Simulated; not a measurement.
Bi2Se3 under a change: Se → Pd

Consider Bi2Se3 in the Bi2Te3 type structure (space group R-3m, No. 166; a = 4.082 Å, c = 27.664 Å (hexagonal axes)).

One thing is altered: Pd takes the place of Se on all its sites; the structure is relaxed again.

All numbers come from PBEsol-D3(BJ) (PAW, no SOC), earlier PAW set. k-mesh 16×16×16 (Γ-centred); smearing 0.05 eV (Fermi–Dirac), for the changed cell.

```json
{
  "volume_per_atom": "19.39 Å³ (base 26.61 Å³)",
  "c/a ratio": "8.503 (base 6.778)",
  "space_group": "R-3m (No. 166) (base R-3m (No. 166))",
  "shortest_interatomic_distance": "2.635 Å (base 2.835 Å)",
  "band_gap": "zero (base zero)"
}
```

Final structure:

```yaml
crystal:
  lattice:
    - [1.70284, 0.98314, 9.65318]
    - [-1.70284, 0.98314, 9.65318]
    - [0.00000, -1.96627, 9.65318]
  atoms:
    - { symbol: Bi, position: [0.40374, 0.40374, 0.40374] }
    - { symbol: Bi, position: [0.59626, 0.59626, 0.59626] }
    - { symbol: Pd, position: [0.00000, 0.00000, 0.00000] }
    - { symbol: Pd, position: [0.19696, 0.19696, 0.19696] }
    - { symbol: Pd, position: [0.80304, 0.80304, 0.80304] }
```

With Bi present, leaving out spin-orbit coupling can change the band edges. Whether these cells are dynamically stable was not tested. As relaxed here, Bi2Pd3 is a hypothetical phase, not in the database extracts checked. The final runs are not spin-polarised. Bi2Pd3 changed shape or symmetry markedly on relaxing and may have left the parent's structure type. Gaps under 0.05 eV, about the width of the smearing, are given as zero. The D3 term's C6 switches between coordination references near this geometry, which can add small steps to energies. A zero or small gap of Bi2Se3 can be the functional's error rather than a property of the material.
